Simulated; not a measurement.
Density of states of AlAs (F-43m) above the conduction band minimum, the program with r2SCAN with spin-orbit coupling, rigid bands; cell volume 45.7 Å³.

(energy from edge (eV), 10⁻³ states/eV/cell): (0.006, 16.7); (0.031, 37.2); (0.056, 50.9); (0.081, 62.4); (0.106, 73.0); (0.131, 83.3); (0.156, 93.1); (0.181, 103); (0.206, 113); (0.231, 123); (0.256, 133); (0.281, 144); (0.319, 159); (0.344, 170); (0.369, 181); (0.394, 193); (0.419, 204); (0.444, 216); (0.469, 228); (0.494, 240); (0.519, 251); (0.544, 264); (0.569, 275); (0.594, 287)

What effective density of states at 300 K does this give (∫ g(E) exp(−E/k_BT) dE, both spins, divided by the cell's size)?

1.8e19 cm⁻³, a density-of-states mass of 0.79 mₑ, valleys and band degeneracy included.

Geometry: cell and atoms relaxed with r2SCAN.
